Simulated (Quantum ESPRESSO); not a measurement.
Density of states of Os (P1, 4 atoms in the cell).

```yaml
crystal:
  lattice:
    - [2.72300, 0.00000, 0.00000]
    - [-1.36150, 2.35819, 0.00000]
    - [0.00000, 0.00000, 8.76128]
  atoms:
    - { symbol: Os, position: [0.00325, 0.00007, 0.00671] }
    - { symbol: Os, position: [0.99502, 0.98927, 0.49828] }
    - { symbol: Os, position: [0.31852, 0.67769, 0.24965] }
    - { symbol: Os, position: [0.68321, 0.33297, 0.74536] }
```

Method of the run: LDA (PZ), GBRV 1.5 ultrasoft (LDA) pseudopotentials (plane waves; Quantum ESPRESSO).

SCF settings: ecutwfc = 40 Ry; ecutrho = 320 Ry; occupations = smearing; smearing = cold; degauss = 0.0036749 Ry; potentials = {Os: os_lda_v1.2.uspp.F.UPF}; K_POINTS = automatic 8 8 3 0 0 0; conv_thr = 1e-10 Ry. Keys of the DOS step: nscf.calculation = nscf; nscf.verbosity = high; nscf.occupations = tetrahedra_opt; nscf.nbnd = 40; nscf.startingwfc = random; nscf.diago_thr_init = 1e-06; nscf.diagonalization = cg; nscf.K_POINTS = automatic 16 16 6 0 0 0; dos.x.fildos = dos.dat; dos.x.Emin = -15 eV; dos.x.Emax = 30 eV; dos.x.DeltaE = 0.1 eV.

The starting cell was generated: these elements placed on a structure prototype, without a prior relaxation; it need not be a known phase or ordering of this composition. Its atoms were displaced at random from the sites of space group no. 194. Spin-orbit coupling is off. Spin polarisation is off.

Total DOS (both spins), as means of the tabulated values in each energy bin; the zero is the program's Fermi level or highest filled level, and the curve is cut to this window:

```
E (eV) | states/eV/cell
    -7.75 | ######## 1.51
    -7.25 | ################# 3.18
    -6.75 | ################### 3.53
    -6.25 | ######################## 4.39
    -5.75 | ##################### 3.81
    -5.25 | ################### 3.55
    -4.75 | ################## 3.20
    -4.25 | ####################### 4.16
    -3.75 | ######################### 4.52
    -3.25 | ############################# 5.35
    -2.75 | ############################## 5.48
    -2.25 | ############################# 5.36
    -1.75 | ######################### 4.58
    -1.25 | ############### 2.82
    -0.75 | ################ 2.97
    -0.25 | ################### 3.53
     0.25 | ################# 3.16
     0.75 | ############### 2.80
```

Around zero the curve holds about 3.4 states/eV/cell.
